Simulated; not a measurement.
Al, response to strain

The reference is Al in the fcc (Cu type) structure (space group Fm-3m, No. 225; relaxed with 0.1 eV smearing).

```xyz
1
Lattice="0.0000 1.9968 1.9968 1.9968 0.0000 1.9968 1.9968 1.9968 0.0000" Properties=species:S:1:pos:R:3 pbc="T T T"
Al     0.0000     0.0000     0.0000
```

Strains are applied to the cell and any free atomic positions relax.

Level of theory: plane-wave PAW DFT at the r2SCAN level (unnamed code 500 eV), scalar-relativistic without spin-orbit coupling.

Candidates:
(a) isotropic strain +0.50 %
(b) isotropic strain +2.00 %
(c) isotropic strain +3.00 %
(d) isotropic strain +2.50 %

Notes on the quantities. energy relative to the base: free energy F.

### Question
Order them by energy relative to the base, lowest first, and estimate that energy for each in meV/atom.

### Answer
(a) isotropic strain +0.50 % (+1.0 meV/atom), (b) isotropic strain +2.00 % (+15 meV/atom), (d) isotropic strain +2.50 % (+24 meV/atom), (c) isotropic strain +3.00 % (+33 meV/atom)

Stability against distortions was not tested.
